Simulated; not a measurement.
Reference: Al (Fm-3m), PBEsol, DFPT electron-phonon coupling, linearised Boltzmann equation (plane waves, PAW, scalar-relativistic); axes and stresses refer to this cell.

```yaml
crystal:
  lattice:
    - [0.00000, 2.00538, 2.00538]
    - [2.00538, 0.00000, 2.00538]
    - [2.00538, 2.00538, 0.00000]
  atoms:
    - { symbol: Al, position: [0.00000, 0.00000, 0.00000] }
```

The logarithmic mean phonon energy is 25 meV and the resistivity at 300 K comes out as 2.3 μΩ·cm. The mean free path at 300 K is 23 nm.

**Question.** Change: biaxial stress xx = yy = 3 GPa (compression positive). What happens to logarithmic mean phonon energy, resistivity at 300 K, mean free path at 300 K?

**Answer.** logarithmic mean phonon energy moves little, to 26 meV; resistivity at 300 K comes out as 2.2 μΩ·cm, a change about as small as the mesh error, so its sign is not settled; mean free path at 300 K comes out slightly longer, at 25 nm, and part of that rise may also be mesh error.

Metals; harmonic phonons alone scatter; means over directions. The mean free path is weighted by the current that each state carries. Halving the electron mesh moves these values by up to 3 %; q meshes are mostly untested. Some of the runs warned that the eigensolver left states short of its tolerance. Spin-orbit coupling is left out unless a row names it. Stresses and pressures are the targets of the relaxation.  The structure type is held under load, also where the real crystal would transform.
